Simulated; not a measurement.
A structure of ZrS2 on ZrSe2 (ZrSe2 octahedral (1T); ZrS2 octahedral (1T); layers strained to one cell) off equilibrium:

```xyz
6
Lattice="3.7550 0.0000 0.0000 -1.8775 3.2520 0.0000 0.0000 0.0000 27.1600" Properties=species:S:1:pos:R:3 pbc="T T T"
Se     1.8775     1.0840     9.0000
Zr     0.0000     0.0000    10.5800
Se     0.0000     2.1680    12.1600
S      1.8775     1.0840    15.2600
Zr     0.0000     0.0000    16.7100
S      0.0000     2.1680    18.1600
```

Computed with PBE+D3(BJ) (plane waves to 420 eV, PAW). Scalar-relativistic, without spin–orbit coupling. Its k-point mesh 9×9×1, Fermi–Dirac width 0.01 eV. A dipole correction is on.

Problem. What forces act on the atoms (eV/Å, in the order given)?

Solution. 
| atom | Fx | Fy | Fz |
|---|---|---|---|
| Se1 | 0.000 | 0.000 | -0.134 |
| Zr2 | 0.000 | 0.000 | 0.053 |
| Se3 | 0.000 | 0.000 | 0.178 |
| S4 | 0.000 | 0.000 | 0.373 |
| Zr5 | 0.000 | 0.000 | -0.032 |
| S6 | 0.000 | 0.000 | -0.437 |
